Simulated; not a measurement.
**A computed series for CdF2: response to strain**

Take CdF2 in the fluorite structure (space group Fm-3m, No. 225; a = 5.481 Å) as the base.

Strains are applied to the cell and any free atomic positions relax.

Calculations: DFT with PBE, PAW potentials and a 420 eV plane-wave cutoff, without spin-orbit coupling.

Notes on the quantities. energy relative to the base: free energy F.

| isotropic strain (%) | energy relative to the base (meV/atom) |
|---|---|
| -3 | 36.4 |
| -2.5 | 24.8 |
| -2 | 15.6 |
| -1.5 | 8.6 |
| 0 | 0.0 |
| 0.5 | 0.9 |
| 1 | ? |
| 2.5 | 20.5 |
| 3 | 29.0 |

Problem. Fit ΔE = Aε² + Bε³ (ε in %) to the rows shown and predict the withheld row.

Solution. Least squares on the printed values gives A = 3.63 and B = -0.14 meV/atom (largest residual 0.0 meV/atom); this predicts 3.5 meV/atom, and the run gives 3.5 meV/atom, in agreement.

No phonon test of stability was made.
